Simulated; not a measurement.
We look at the energy of the reaction as written. Reaction: 4 cell B + H2O (gas) → cell A. A negative value means that the right-hand side lies lower.

Cell A: a slab of MgB2 (P6/mmm) cut along (0001), 79 atoms, hexagonal cell of 6.15 Å (32.8 Å²), symmetry Cmm2 within 0.02 Å, 23.6 Å thick under 16 Å of vacuum, in-plane vectors held at the crystal's; planes from bottom to top: Mg4 | B8 | Mg4 | B8 | Mg4 | B8 | Mg4 | B8 | Mg4 | B8 | Mg4 | B8 | Mg4 | O | H2, its two faces unlike (dipole correction applied); added, foreign or displaced atoms, above the top plane: H2O bound through O to 1 Mg at 2.10 Å; spin state with PBE: run without spin, k-point mesh 4×4×1.
```
CELL_PARAMETERS angstrom
      6.15493     0.00000     0.00000
     -3.07746     5.33033     0.00000
      0.00000     0.00000    39.78449
ATOMIC_POSITIONS crystal
  Mg 0.00000 0.00000 0.20172
  B  0.33332 0.16666 0.24470
  B  0.16666 0.33332 0.24470
  Mg 0.00000 0.00000 0.28977
  B  0.33334 0.16666 0.33335
  B  0.16666 0.33334 0.33335
  Mg 0.00000 0.00000 0.37782
  B  0.33324 0.16663 0.42207
  B  0.16663 0.33324 0.42207
  Mg 0.00000 0.00000 0.46659
  B  0.33330 0.16665 0.51107
  B  0.16665 0.33330 0.51107
  Mg 0.00000 0.00000 0.55529
  B  0.33316 0.16656 0.59965
  B  0.16656 0.33316 0.59965
  Mg 0.00000 0.00000 0.64287
  B  0.33445 0.16732 0.68814
  B  0.16732 0.33445 0.68814
  Mg 0.00000 0.00000 0.72860
  Mg 0.00000 0.50000 0.20173
  B  0.33333 0.66667 0.24468
  B  0.16666 0.83334 0.24470
  Mg 0.00000 0.50000 0.28977
  B  0.33334 0.66666 0.33337
  B  0.16666 0.83334 0.33335
  Mg 0.00000 0.50000 0.37784
  B  0.33333 0.66667 0.42209
  B  0.16662 0.83338 0.42208
  Mg 0.00000 0.50000 0.46659
  B  0.33335 0.66665 0.51104
  B  0.16663 0.83337 0.51107
  Mg 0.00000 0.50000 0.55528
  B  0.33331 0.66669 0.59962
  B  0.16660 0.83340 0.59964
  Mg 0.00000 0.50000 0.64277
  B  0.33341 0.66659 0.68733
  B  0.16721 0.83279 0.68822
  Mg 0.00000 0.50000 0.72966
  Mg 0.50000 0.00000 0.20173
  B  0.83334 0.16666 0.24470
  B  0.66667 0.33333 0.24468
  Mg 0.50000 0.00000 0.28977
  B  0.83334 0.16666 0.33335
  B  0.66666 0.33334 0.33337
  Mg 0.50000 0.00000 0.37784
  B  0.83338 0.16662 0.42208
  B  0.66667 0.33333 0.42209
  Mg 0.50000 0.00000 0.46659
  B  0.83337 0.16663 0.51107
  B  0.66665 0.33335 0.51104
  Mg 0.50000 0.00000 0.55528
  B  0.83340 0.16660 0.59964
  B  0.66669 0.33331 0.59962
  Mg 0.50000 0.00000 0.64277
  B  0.83279 0.16721 0.68822
  B  0.66659 0.33341 0.68733
  Mg 0.50000 0.00000 0.72966
  Mg 0.50000 0.50000 0.20173
  B  0.83334 0.66668 0.24470
  B  0.66668 0.83334 0.24470
  Mg 0.50000 0.50000 0.28977
  B  0.83334 0.66666 0.33335
  B  0.66666 0.83334 0.33335
  Mg 0.50000 0.50000 0.37784
  B  0.83337 0.66676 0.42207
  B  0.66676 0.83337 0.42207
  Mg 0.50000 0.50000 0.46659
  B  0.83335 0.66670 0.51107
  B  0.66670 0.83335 0.51107
  Mg 0.50000 0.50000 0.55528
  B  0.83344 0.66684 0.59965
  B  0.66684 0.83344 0.59965
  Mg 0.50000 0.50000 0.64275
  B  0.83268 0.66555 0.68814
  B  0.66555 0.83268 0.68814
  Mg 0.50000 0.50000 0.72997
  O  0.00000 0.00000 0.78128
  H  0.13055 0.13055 0.79522
  H  0.86945 0.86945 0.79522
```

Cell B: a slab of MgB2 (P6/mmm) cut along (0001), 19 atoms, hexagonal cell of 3.08 Å (8.2 Å²), symmetry P6/mmm within 0.02 Å, 20.9 Å thick under 16 Å of vacuum, in-plane vectors held at the crystal's; planes from bottom to top: Mg | B2 | Mg | B2 | Mg | B2 | Mg | B2 | Mg | B2 | Mg | B2 | Mg; all atoms within 0.5 Å of the crystal's sites, in a cell too small to show a reconstruction; spin state with PBE: run without spin, k-point mesh 11×11×1.
```xyz
19
Lattice="3.0775 0.0000 0.0000 -1.5387 2.6652 0.0000 0.0000 0.0000 37.0980" Properties=species:S:1:pos:R:3 pbc="T T T"
Mg     0.0000     0.0000     8.0868
B      1.5387     0.8884     9.7618
B      0.0000     1.7768     9.7618
Mg     0.0000     0.0000    11.5247
B      1.5387     0.8884    13.2625
B      0.0000     1.7768    13.2625
Mg     0.0000     0.0000    15.0257
B      1.5387     0.8884    16.7910
B      0.0000     1.7768    16.7910
Mg     0.0000     0.0000    18.5490
B      1.5387     0.8884    20.3070
B      0.0000     1.7768    20.3070
Mg     0.0000     0.0000    22.0723
B      1.5387     0.8884    23.8354
B      0.0000     1.7768    23.8354
Mg     0.0000     0.0000    25.5732
B      1.5387     0.8884    27.3361
B      0.0000     1.7768    27.3361
Mg     0.0000     0.0000    29.0111
```

Reference: an isolated H2O molecule (singlet) in a box of 11 × 13 × 13 Å.

All numbers come from an electronic-structure code, plane waves with PAW, the program's default PAW set, cutoff 420 eV, 500 eV for r2SCAN. The structures are at rest with PBE, within the held lattices; other levels are single points on them. Neutral cells; Fermi-Dirac smearing of at most 0.05 eV in the solids, energies taken to zero width. The lattices are those relaxed with PBE, so at other levels the solids can be strained, which adds to the spread. Larger cells are relaxed from a start prepared with the learned potential CHGNet, on a coarser mesh till forces fall under 0.03 eV/Å, which some starts already meet. A dispersion term (D3(BJ), or D4 for r2SCAN) was computed beside these levels and is taken off wherever the name lacks it. The PAW files were made for PBE and serve at the other functionals too. Space groups of crystals are read within 0.01 Å. No zero-point or thermal terms. No structure search was made; lower ones may exist. Values are for these cell sizes. The cells' k-point meshes differ in density (4×4 on cell A matches 8×8 on cell B, which was run at 11×11). In a metal this mismatch adds up over the four cells B, so the reaction energy is rough and more than its last digit may be unsettled. Cell A has symmetry Cmm2 within 0.02 Å and got no random move, so less symmetric positions, which may lie lower, weren't tried.

Task: Estimate the value that r2SCAN returns for this input.

Result: -0.55 eV, for 4 cell B + H2O (gas) → cell A.

Task: List the value at the remaining levels and say how far they part.

Result: 
| Functional | value (eV) | less r2SCAN |
|---|---|---|
| PBE | -0.44 | 0.11 |

The levels shown span 0.11 eV, from r2SCAN (-0.55) to PBE (-0.44).
